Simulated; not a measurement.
## Tl3VSe4: non-magnetic

The reference is Tl$_{3}$VSe$_{4}$ (space group I-43m, No. 217; a = 7.6604 Å; a cell from a computed database, its experimental status unchecked).

The non-magnetic state is imposed and the cell is relaxed again. The reference had itself lost its starting moments and ended non-magnetic, so this repeats the same state, and the agreement below says nothing about the effect of magnetic order.

The values are results of PBEsol/PAW, spin-orbit coupling left out, not measurements. Settings: 6×6×6 k-points, 0.05 eV Fermi–Dirac smearing.

The volume per atom is still 28.09 Å³ and the lattice parameter a remains 7.660 Å. The space group (of the atoms, moments ignored) stays I-43m (No. 217) and the shortest interatomic distance stays 2.275 Å. The energy is nearly the same and the band gap stays 1.52 eV. The gap character (in this cell's own zone, which can be folded) stays direct at N and the width of the top valence band remains 0.64 eV.

Final structure:

```xyz
8
Lattice="-3.8302 3.8302 3.8302 3.8302 -3.8302 3.8302 3.8302 3.8302 -3.8302" Properties=species:S:1:pos:R:3 pbc="T T T"
V      0.0000     0.0000     0.0000
Tl     0.0000     0.0000     3.8302
Tl     3.8302     0.0000     0.0000
Tl     0.0000     3.8302     0.0000
Se     2.5168     2.5168     2.5168
Se    -1.3134     1.3134     1.3134
Se     1.3134     1.3134    -1.3134
Se     1.3134    -1.3134     1.3134
```

With Tl present, leaving out spin-orbit coupling can change the band edges. No phonon test of stability was made. Seeded moments were not kept for the base. All final runs are without spin polarisation.
